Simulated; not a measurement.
F on several surfaces, at the site that PBE finds strongest, against ½ F2(g): adsorption energy (eV) by functional, in the program (plane waves, PAW). All structures are PBE's; the other columns are single points with references at the same level. No spin-orbit coupling, Hubbard U or dispersion. Sites are named by where F started, not by the atom it binds to: on HfO2, F ends bonded to Hf at 1.91 Å, with the nearest O 2.80 Å away.

Host crystals: corundum, with a band gap; monoclinic HfO2, with a band gap; rock-salt MgO, with a band gap; monolayer 1H MoS2, with a band gap; 3C silicon carbide, with a band gap; anatase TiO2, with a band gap; monolayer 1H WS2, with a band gap; wurtzite ZnO, with a band gap; monoclinic ZrO2, with a band gap (PBE, scalar-relativistic without spin-orbit coupling).

```tsv
system	PBE	RPBE	r2SCAN
monoclinic HfO2 (100) (cut with 2 O on top), bridge O-O, 28 Å² an adsorbate	-1.81	-1.75	___
rock-salt MgO (100) (cut with Mg + O on top), bridge Mg-O, 36 Å² an adsorbate	-1.02	___	-1.16
silicon (111) (2x2 Si adatom at T4), top Si #2, 52 Å² an adsorbate	-4.42	___	-4.79
anatase TiO2 (101) (cut with O on top), bridge O-O, 40 Å² an adsorbate	-0.80	-0.71	-0.77
monoclinic ZrO2 (100) (cut with 2 O on top), hollow O-O-O, 28 Å² an adsorbate	-1.62	-1.55	___
3C silicon carbide (110) (cut with C + Si on top), bridge C-Si, 54 Å² an adsorbate	-4.15	-4.03	-4.59
monolayer 1H MoS2 basal plane, bridge S-S, 79 Å² an adsorbate	-0.47	-0.34	-0.45
corundum (0001) (cut with Al on top), top Al, 20 Å² an adsorbate	-2.24	-2.25	-2.21
monolayer 1H WS2 basal plane, over W at depth 1.6 Å, 79 Å² an adsorbate	-0.40	-0.29	-0.38
wurtzite ZnO (10-10) (cut with O + Zn on top), over O at depth 0.9 Å, 35 Å² an adsorbate	-1.54	-1.48	___
```

**Question.** What belongs in the gaps?

**Answer.** 
- monoclinic HfO2 (100) (cut with 2 O on top), bridge O-O, 28 Å² an adsorbate, r2SCAN: -1.94
- rock-salt MgO (100) (cut with Mg + O on top), bridge Mg-O, 36 Å² an adsorbate, RPBE: -0.97
- silicon (111) (2x2 Si adatom at T4), top Si #2, 52 Å² an adsorbate, RPBE: -4.32
- monoclinic ZrO2 (100) (cut with 2 O on top), hollow O-O-O, 28 Å² an adsorbate, r2SCAN: -1.76
- wurtzite ZnO (10-10) (cut with O + Zn on top), over O at depth 0.9 Å, 35 Å² an adsorbate, r2SCAN: -1.64

The rows are a random draw from the class, without slabs that broke up, higher cuts of a face and adsorbates that left their site. Mean shift from PBE over these rows: RPBE 0.08 eV (from -0.01 to 0.13, 10 rows); r2SCAN -0.12 eV (from -0.43 to 0.03, 10 rows).

The program is a first-principles code.
